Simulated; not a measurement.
**A computed series for AlCr2C: response to strain**

The parent structure is AlCr2C (space group P6_3/mmc, No. 194; non-magnetic).

```
AlCr2C
1.0
    2.84033     0.00000     0.00000
   -1.42017     2.45980     0.00000
    0.00000     0.00000    12.70477
Al Cr C
2 4 2
Cartesian
  0.00000   1.63987   9.52858
  1.42017   0.81993   3.17619
  0.00000   1.63987   1.07078
  1.42017   0.81993   7.42316
  1.42017   0.81993  11.63399
  0.00000   1.63987   5.28161
  0.00000   0.00000   0.00000
  0.00000   0.00000   6.35238
```

Cartesian axes are those of the cell as printed.

Strains are applied to the cell and any free atomic positions relax; under biaxial strain the out-of-plane vector relaxes too.

Calculations: unnamed code, PBE, PAW, cutoff 420 eV, no spin-orbit coupling.

Notes on the quantities. energy relative to the base: free energy F.

| case | energy relative to the base | volume per atom | space group |
|---|---|---|---|
| base | 0 meV/atom | 11.10 Å³ | P6_3/mmc (No. 194) |
| biaxial strain +1.06 %, plane normal [001], relaxed out of plane | – | 11.26 Å³ | P6_3/mmc (No. 194) |
| isotropic strain +1.09 % | +6.7 meV/atom | 11.46 Å³ | P6_3/mmc (No. 194) |
| isotropic strain +5.27 % | +135 meV/atom | 12.94 Å³ | P6_3/mmc (No. 194) |
| uniaxial strain ε_zz = −2.04 % | +5.4 meV/atom | 10.87 Å³ | P6_3/mmc (No. 194) |
| tensor shear ε_yz = +1.53 % | +4.5 meV/atom | 11.09 Å³ | C2/m (No. 12) |
| tensor shear ε_xy = −1.94 % | +7.4 meV/atom | 11.09 Å³ | P2_1/m (No. 11) |

Without a gap, meshes like the base's 19×19×4 leave anisotropic stresses uncertain by several tenths of a GPa, and small strain energies with them. Stability against distortions was not tested. Starting moments died away, wholly or in part, for the base; another magnetic solution may exist. All final runs are without spin polarisation.
